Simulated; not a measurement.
## N interstitial in metastable zinc-blende GaN

Level of theory: PBE, PAW (plane waves to 420 eV). A 2×2×2 supercell of 64 sites was used; the energies come from a 2×2×2 shifted sampling of its zone. Site at the start: void with 4N nearest. Finite-size correction: monopole term and site-potential alignment. Dielectric constants: PBE linear response of the host. Host gap at this level: 1.54 eV. These values are not converged in cell size to better than tenths of an eV. PBE underestimates the host's gap, which shifts levels and can delocalise carriers. Spin–orbit coupling is left out. Each state is the lowest found from its start.

Formation energies E_f are given with the Fermi level at the valence-band maximum. Chemical conditions: Ga-rich (Δμ(N) = -0.87 eV; only phases computed here count, gases as isolated molecules at 0 K); N-rich (Δμ(N) = 0.00 eV; only phases computed here count, gases as isolated molecules at 0 K). Reference phases: N: N2 molecule in a box.

The name describes the start; the neighbours show where the added atom ended.

```tsv
charge	moment (μB)	largest move off a lattice site (Å)	neighbours of the added atom at the end (Å)	image correction with alignment (eV)	E_f, Ga-rich (eV)	E_f, N-rich (eV)	above the lowest spin state (eV)
+2†	1.0	0.60	N 1.20, Ga 2.06, Ga 2.06	0.94	–	–	0.00
+1	2.0	0.64	N 1.27, Ga 1.96, Ga 1.96, Ga 2.71, Ga 2.71	0.30	4.22	3.35	0.00
+1	not spin-polarised	0.63	N 1.27, Ga 1.95, Ga 1.96, Ga 2.70, Ga 2.70, N 2.83, N 2.83	0.29	4.81	3.93	0.58
0	3.0	0.19	N 2.16, N 2.16, N 2.16, N 2.16, Ga 2.27, Ga 2.28, Ga 2.28, Ga 2.28 (the shell may go on)	0.00	9.62	8.75	0.00
−1	not spin-polarised	0.79	N 1.52, Ga 1.82, Ga 2.01, Ga 2.01, N 2.61, N 2.81, N 2.81	0.06	7.71	6.83	0.00
−2*	fractional	0.79	N 1.52, Ga 1.83, Ga 2.01, Ga 2.01, N 2.61, N 2.82, N 2.82	–	–	–	0.00
```

* At this level the carrier isn't localised at the defect: at charge −2 electrons occupy the conduction band. Such a state is shallow or no state of the defect, and this cell gives it no level.

† Not settled in this cell, so no level is given: charge +2: level within 0.1 eV of a band edge or past it.

Starting moments that weren't kept: charge 0 began with 1 μB and ended with 3.0; charge −2 began with 1 μB and ended with 0.1.

Not the lowest form: the same atoms on another site or from another start ended lower, by 3.91 eV at charge 0. The neutral atom stayed in the void where it started, while in the other charge states it formed an N–N pair with a lattice atom. The neutral row is thus no ground state of the interstitial.

No transition levels are given, since those to the neutral state would compare the atom in the void with the N–N pair.

Flagged in the runs: a strain field that reaches the edge of the cell.
